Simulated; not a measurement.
## Effect of Mg vacancy, symmetric start on Mg2Sn

Start from a 24-atom supercell of Mg2Sn (space group Fm-3m, No. 225; a = 6.746 Å) at its relaxed geometry.

One thing is altered: a neutral Mg vacancy, symmetric start, atoms relaxed at fixed cell.

Calculations: PBEsol (PAW; 420 eV plane waves; no SOC), earlier PAW set. k-mesh 5×5×5 (Γ-centred); smearing 0.05 eV (Fermi–Dirac).

```csv
quantity,base,changed,shift
pressure,0.0 GPa,-0.3 GPa,-0.35 GPa
energy gained by relaxation,–,0.06 eV,–
largest displacement of a host atom from its site in the perfect cell,–,0.06 Å,–
mean distance from the defect site to its nearest host atoms,2.92 Å,2.89 Å,-0.03 Å
```

The cell is small, so the values are those of an ordered compound at a high defect concentration; dilute-limit values will differ. The defect started on the symmetric site and kept its symmetry, so it may sit on a saddle. The defect cell is not spin-polarised.
